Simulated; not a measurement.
Consider this model of liquid or glassy (it is in mid-quench) In9Ga9Zn9O35H2. The frame is taken from the quench, at a set temperature of 1667 K (mean kinetic temperature of the ramp that ends there 1935 K), run with the CHGNet potential and a short-range wall. O atoms were pushed apart under 1.9 Å during the dynamics, to hinder bonds among them. The volume is set by the preparation, not predicted. It is a model cell: composition and starting density were chosen by hand, and all elements were melted together. Formal charges leave 4 electrons over. Levels lie close to the Fermi energy in this frame, and no moments were tried. The stretch lasted under a few ps.

```
CELL_PARAMETERS angstrom
      9.25172     0.00000     0.00000
      0.00000     9.25172     0.00000
      0.00000     0.00000     9.25172
ATOMIC_POSITIONS crystal
  In 0.71989 0.36477 0.30518
  In 0.15341 0.89651 0.38240
  In 0.11070 0.77795 0.71849
  In 0.68357 0.00125 0.96753
  In 0.84577 0.70094 0.02309
  In 0.17608 0.42141 0.89865
  In 0.97602 0.10452 0.80538
  In 0.02510 0.53648 0.48237
  In 0.74330 0.79961 0.70147
  Ga 0.71835 0.74565 0.30935
  Ga 0.39695 0.30012 0.03068
  Ga 0.64379 0.46407 0.72144
  Ga 0.45793 0.70198 0.93226
  Ga 0.65883 0.17307 0.57555
  Ga 0.33260 0.23167 0.67616
  Ga 0.81363 0.29851 0.00261
  Ga 0.99708 0.22558 0.50493
  Ga 0.30489 0.97887 0.10875
  Zn 0.37311 0.62734 0.24731
  Zn 0.51869 0.11997 0.27588
  Zn 0.38712 0.38855 0.32662
  Zn 0.45403 0.81977 0.44845
  Zn 0.37640 0.95469 0.81009
  Zn 0.84806 0.92892 0.38318
  Zn 0.16984 0.68853 0.10512
  Zn 0.01561 0.10911 0.14890
  Zn 0.37466 0.60719 0.63192
  O  0.65511 0.90163 0.43079
  O  0.55160 0.62652 0.36702
  O  0.23838 0.24102 0.18637
  O  0.14400 0.68616 0.31880
  O  0.29854 0.48398 0.09101
  O  0.89228 0.47257 0.11558
  O  0.99172 0.29115 0.92940
  O  0.12410 0.64960 0.89857
  O  0.14060 0.16135 0.64882
  O  0.85568 0.90704 0.89981
  O  0.71569 0.15229 0.38883
  O  0.48808 0.56193 0.80047
  O  0.28870 0.82851 0.56575
  O  0.98034 0.36502 0.38866
  O  0.36480 0.37966 0.53373
  O  0.09700 0.91538 0.15038
  O  0.62435 0.31584 0.85908
  O  0.80580 0.13759 0.11102
  O  0.35065 0.31117 0.84806
  O  0.79678 0.57851 0.75636
  O  0.73029 0.84760 0.15138
  O  0.46912 0.08709 0.04650
  O  0.84660 0.67859 0.46849
  O  0.94020 0.90818 0.60177
  O  0.64491 0.58332 0.04704
  O  0.13551 0.56075 0.66104
  O  0.22498 0.03744 0.91804
  O  0.51844 0.35089 0.16895
  O  0.63011 0.36109 0.54623
  O  0.00874 0.05960 0.38222
  O  0.84549 0.21853 0.63762
  O  0.48507 0.07055 0.66285
  O  0.39353 0.78848 0.10140
  O  0.56286 0.85385 0.84012
  O  0.37242 0.97724 0.31694
  H  0.17433 0.23802 0.28209
  H  0.56624 0.49318 0.05410
```

These are PBE, scalar-relativistic without spin-orbit coupling (plane waves to 420 eV, PAW) values and carry that method's errors. Sampling: the zone centre alone; Fermi-Dirac width 0.1 eV; no spin polarisation. One k-point is coarse where levels lie close to the Fermi energy, as here: forces can move by some tenths of an eV/Å on a denser mesh.

What static pressure (without the ions' kinetic part) does the frame have on this sampling and cutoff?

7.23 GPa

Which atoms bear the largest forces, and how large is the r.m.s. force component?

Ga10 (6.08 eV/Å along [-0.46, -0.79, 0.41]), In6 (5.29 eV/Å along [-0.79, 0.60, -0.06]), Ga16 (5.27 eV/Å along [-0.48, 0.87, -0.15]), Ga17 (5.08 eV/Å along [0.07, -0.83, 0.55]), In4 (4.95 eV/Å along [-0.71, 0.48, 0.52]), In8 (4.71 eV/Å along [0.00, 1.00, -0.08]), O52 (4.57 eV/Å along [-0.99, -0.16, -0.05]), O41 (4.13 eV/Å along [-0.22, -0.30, -0.93]). The r.m.s. component is 1.57 eV/Å.
